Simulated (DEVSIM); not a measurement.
Device: Ni/ZrO2/p-GaAs capacitor, at 300 K.

```
layer (left to right)  material  thickness (nm)  Na (cm⁻³)
---------------------  --------  --------------  ---------
1                          ZrO2            11.0          -
2                          GaAs           10000     3.9e15
```

Metal gate on the left, work function 5.1 eV. Fixed charge at the semiconductor interface 0 cm⁻² (in units of +e); no interface traps.

The device is made up for the run: typed textbook-type constants, with dimensions and the other settings drawn at random. Values at 300 K.

```tsv
parameter	ZrO2	GaAs
gap (eV)	5.7	1.424
affinity (eV)	2.6	4.07
permittivity	25	12.9
Nc (cm⁻³)	-	4.7e17
Nv (cm⁻³)	-	9e18
```

DEVSIM, 1D Poisson equation in equilibrium, Boltzmann statistics, complete ionisation; no quantum confinement or tunnelling. Metal contacts follow the ideal Schottky-Mott rule: no Fermi-level pinning, no interface dipoles.

The gate work function was swept, all else fixed.

```json
[
 {"gate work function (eV)": "4.8", "flat-band voltage (V)": "-0.49", "threshold voltage (band bending 2φF) (V)": "0.63"},
 {"gate work function (eV)": "4.95", "flat-band voltage (V)": "-0.34", "threshold voltage (band bending 2φF) (V)": "0.78"},
 {"gate work function (eV)": "5.1", "flat-band voltage (V)": "-0.19", "threshold voltage (band bending 2φF) (V)": "0.93"},
 {"gate work function (eV)": "5.25", "flat-band voltage (V)": "-0.04", "threshold voltage (band bending 2φF) (V)": "1.08"},
 {"gate work function (eV)": "5.4", "flat-band voltage (V)": "0.11", "threshold voltage (band bending 2φF) (V)": "1.23"}
]
```

From the first row to the last the flat-band voltage goes from -0.49 to 0.11. From the first row to the last the threshold voltage (band bending 2φF) goes from 0.63 to 1.23.
